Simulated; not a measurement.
# Worked example: self-consistent single point of a (001) slab of Ru (cut from a parent of space group no. 194; 4 atoms in the cell) in the unnamed code

Method: PBE, PAW files (plane waves; the unnamed code).

This input was run:

Unnamed-code input:
```yaml
crystal:
  lattice:
    - [2.677232, 0.000000, 0.000000]
    - [-1.338616, 2.318551, 0.000000]
    - [0.000000, 0.000000, 18.402200]
  atoms:
    - { symbol: Ru, position: [0.333333, 0.666667, 0.442018] }
    - { symbol: Ru, position: [0.666667, 0.333333, 0.326048] }
    - { symbol: Ru, position: [0.333333, 0.666667, 0.673952] }
    - { symbol: Ru, position: [0.666667, 0.333333, 0.557982] }
basis:
  ecutwfc: 420.0
kpoints:
  mp_grid:
    grid: [11, 11, 1]
hamiltonian:
  xc: pbe
  pseudopotentials:
    paw: { folder: ./paw }
    kind: paw
scf:
  occupations:
    method: cold
    width: 0.1
output:
  forces: true
  eigenvalues: true
  stress: true
```

Output, abridged:

```
WARN the atoms were moved onto the symmetric positions of the space group found under crystal.symmetry.tolerance 1.0e-5 (fractional …
Pseudopotentials: kind: paw
Pseudopotential: Ru, paw, valence charge 16
Crystal: 4 atoms, lattice volume = 114.228 Å³
Basis set: ecut = 420 eV, 2275 PW (Γ), exchange–correlation on 36×36×250 points (8 copies of the dense FFT grid, shifted against one another)
Bands: 39, of which v1, the nominal top of the filled ones, is band 32 counted from 1 (31 counted from 0)
Symmetry: 12 space group operations
Space group: P-3m1 (ITA 164), of the structure as read, at distance tolerance 4.9e-5 Å
k-points: 16 of 121
Initial density: superposition of atomic densities (neutral atoms: chi_scale 0, normalization atom)
Initial wavefunctions: pseudopotential atomic-orbital guess
Eigensolver: davidson
Functional: x = pbe(κ = 0.804, μ = 0.2195149727645171), c = pbe(β = 0.06672455060314922)
SCF iter   1: F=—  HF=-23515.349239 eV  |F-HF|=—  |Δ(HF+E_count)|=         —  Δρ=8.03e-2  dr2=1.06e1  ethr=3.10e-3  ⟨swp⟩=7.6  Hψ=2752  notcnv=0
all-band conjugate gradients solve this SCF's bands
preconditioner: auto → LDOS
SCF iter   2: F=—  HF=-23515.228331 eV  |F-HF|=—  |Δ(HF+E_count)|=   1.21e-1  S|Δr|=    0.00e0  Δρ=7.79e-2  dr2=8.25e0  ethr=3.10e-3  ⟨swp⟩=3.7  Hψ=1727  notcnv=0  defer=20
SCF iter   3: F=—  HF=-23512.867090 eV  |F-HF|=—  |Δ(HF+E_count)|=    2.36e0  S|Δr|=    0.00e0  Δρ=7.75e-3  dr2=1.55e-1  ethr=3.10e-3  ⟨swp⟩=3.0  Hψ=1675  notcnv=0  defer=18
SCF iter   4: F=—  HF=-23512.838461 eV  |F-HF|=—  |Δ(HF+E_count)|=   2.86e-2  S|Δr|=    0.00e0  Δρ=3.45e-3  dr2=3.35e-2  ethr=2.42e-4  ⟨swp⟩=3.1  Hψ=1227  notcnv=0  defer=18
SCF iter   5: F=—  HF=-23512.832719 eV  |F-HF|=—  |Δ(HF+E_count)|=   5.74e-3  S|Δr|=    0.00e0  Δρ=9.24e-4  dr2=7.53e-4  ethr=5.23e-5  ⟨swp⟩=2.3  Hψ=930  notcnv=0  defer=18
SCF iter   6: F=—  HF=-23512.833059 eV  |F-HF|=—  |Δ(HF+E_count)|=   3.40e-4  S|Δr|=    0.00e0  Δρ=3.42e-4  dr2=1.24e-4  ethr=1.18e-6  ⟨swp⟩=3.0  Hψ=1189  notcnv=0  defer=18
SCF iter   7: F=—  HF=-23512.833126 eV  |F-HF|=—  |Δ(HF+E_count)|=   6.71e-5  S|Δr|=    0.00e0  Δρ=9.22e-5  dr2=8.14e-6  ethr=1.94e-7  ⟨swp⟩=2.4  Hψ=986  notcnv=0  defer=18
SCF iter   8: F=—  HF=-23512.833140 eV  |F-HF|=—  |Δ(HF+E_count)|=   1.45e-5  S|Δr|=    0.00e0  Δρ=2.45e-5  dr2=9.96e-7  ethr=1.27e-8  ⟨swp⟩=2.9  Hψ=1069  notcnv=0  defer=18
SCF iter   9: F=-23512.833141 eV  HF=-23512.833141 eV  |F-HF|=2.57e-8  |Δ(HF+E_count)|=   4.64e-7  S|Δr|=    0.00e0  Δρ=7.11e-6  dr2=6.63e-8  ethr=1.56e-10  ⟨swp⟩=10.3  Hψ=3422  notcnv=0
SCF 1 converged in 9 iterations: F = -23512.833141 eV  dr2 = 6.63e-8
SCF converged after 9 iterations
Stability not checked (fill_not_monotonic)
Free energy (F): -23512.833141 eV
Harris-Foulkes:  -23512.833141 eV  (|F-HF|=2.57e-8)
Internal energy: -23512.831819 eV  (E = F + TS)
E sigma→0 (E₀):  -23512.832700 eV
Entropy (-TS):   -0.001322 eV (-0.331 meV/atom)
Fermi energy:    8.524430 eV
--- Per-component energies (eV) ---
  E_band       = -1166.045032
  E_kinetic    = 1837.598974
  E_local      = -59490.074319  (includes V_loc(G=0)·N_el)
  E_nonlocal   = 1654.224869
  E_hartree    = 28417.129944
  E_xc         = -677.416924
  E_vxc        = -856.342112  (∫ρ·V_xc dr)
  E_paw        = -14007.081394  (= ΣΔE_a)
  E_vpaw       = -1145.712224  (= ΣTr[D̂ρ^β])
  E_aug_tail   = 0.002495  (compensation charges beyond the density's cutoff)
  E_ewald      = 18752.784535
  E_smearing   = -0.001322  (= −TS)
  E_closure    = 0.000000  (closes the sum)
  Σ components = -23512.833141   (vs F -23512.833141, Δ=0.00e0)
--- Forces (eV/Å), atoms counted from 1 ---
  atom   1  Ru    -0.00000000     0.00000000    -0.58761412
  atom   2  Ru     0.00000000     0.00000000     0.26952397
  atom   3  Ru    -0.00000000    -0.00000000    -0.26952397
  atom   4  Ru     0.00000000    -0.00000000     0.58761412
  max |Σ_I F_I| component: 1.11e-16 eV/Å
--- Stress (GPa, compression-positive) ---
        0.247880       0.000000      -0.000000
        0.000000       0.247880      -0.000000
       -0.000000      -0.000000      -0.663867
  P = ⅓ Tr σ = -0.0560 GPa (-0.560 kbar)
  The stress holds the Pulay correction. Without it, at fixed plane waves, as pw.x and ABINIT print it: P = -0.1603 GPa
--- Band table (eV; the first three rows and the last of 16) ---
  k-point 0: bands = ["-64.7490", "-64.6404", "-64.2748", "-64.2727", "-35.1193", "-34.6489", "-34.2610", "-34.2610", "-34.1737", "-34.1737", "-34.1527", "-34.0122", "-33.8148", "-33.8148", "-33.8137", "-33.8137", "0.8776", "2.0559", "2.4476", [...]
  k-point 1: bands = ["-64.7371", "-64.6322", "-64.2657", "-64.2638", "-35.0969", "-34.6519", "-34.3153", "-34.2805", "-34.2738", "-34.1871", "-34.1141", "-34.0235", "-33.8788", "-33.8727", "-33.8298", "-33.8284", "1.1789", "2.3419", "2.7040", [...]
  k-point 2: bands = ["-64.7046", "-64.6105", "-64.2413", "-64.2399", "-35.0374", "-34.6949", "-34.4686", "-34.4185", "-34.3314", "-34.2238", "-34.0970", "-34.0869", "-34.0458", "-33.9884", "-33.8699", "-33.8678", "1.9431", "2.9762", "3.2187", [...]
  k-point 15: bands = ["-64.5578", "-64.5465", "-64.1467", "-64.1467", "-34.9895", "-34.9572", "-34.8395", "-34.6874", "-34.6240", "-34.5973", "-34.3710", "-34.3690", "-34.2505", "-34.2287", "-34.0834", "-34.0688", "3.0516", "3.6093", "3.8708", [...]
```

The run converged in 9 iterations.

The starting cell comes from a database of computed structures (which also holds hypothetical and non-ambient phases and stackings), without a prior relaxation at this level. The slab is cut from that crystal, and its faces are unrelaxed. Its lattice was rescaled in the plane by a random factor within 2.5 % of one. Spin polarisation is off.
